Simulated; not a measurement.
**Ta under a change: x(Hf) = 0.75, 4 atoms, Immm**

Take Ta in the bcc (W type) structure (space group Im-3m, No. 229; a = 3.305 Å) as the base.

The other end (x = 1) is Hf in the bcc (W type) structure (space group Im-3m, No. 229; a model cell): 22.16 Å³/atom, gap zero; this end may not be an ambient phase.

It is then changed as follows: Hf replaces 75.0 % of the Ta, ordered in a cell of 4 atoms (starting symmetry Immm) and fully relaxed.

The values are results of r2SCAN, no SOC, not measurements. Γ-centred 15×15×15 mesh, Fermi–Dirac width 0.05 eV, for the changed cell.

```json
[
 {"quantity": "volume per atom", "base": "18.05 Å³", "changed": "21.28 Å³", "shift": "+3.23 Å³"},
 {"quantity": "density", "base": "16.65 g/cm³", "changed": "13.98 g/cm³", "shift": "-2.67 g/cm³"},
 {"quantity": "space group", "base": "Im-3m (No. 229)", "changed": "I4/mmm (No. 139)", "shift": "–"},
 {"quantity": "shortest interatomic distance", "base": "2.862 Å", "changed": "3.098 Å", "shift": "+0.236 Å"},
 {"quantity": "band gap", "base": "zero", "changed": "zero", "shift": "–"},
 {"quantity": "mixing energy (to 0.01 eV only: unlike meshes or grids)", "base": "–", "changed": "0.00 eV/atom", "shift": "–"},
 {"quantity": "deviation of the volume from the linear (Vegard-type) interpolation", "base": "–", "changed": "+0.7 %", "shift": "–"}
]
```

Each cell is one ordered arrangement of few atoms, which overstates ordering effects compared with a random alloy. Whether these cells are dynamically stable was not tested. All final runs are without spin polarisation. An odd electron count without spin: Hf3Ta. Under x(Hf) = 0.75, 4 atoms, Immm the cell changed shape so far that it is another structure. This is not the structure that Hf has at room temperature and ambient pressure.
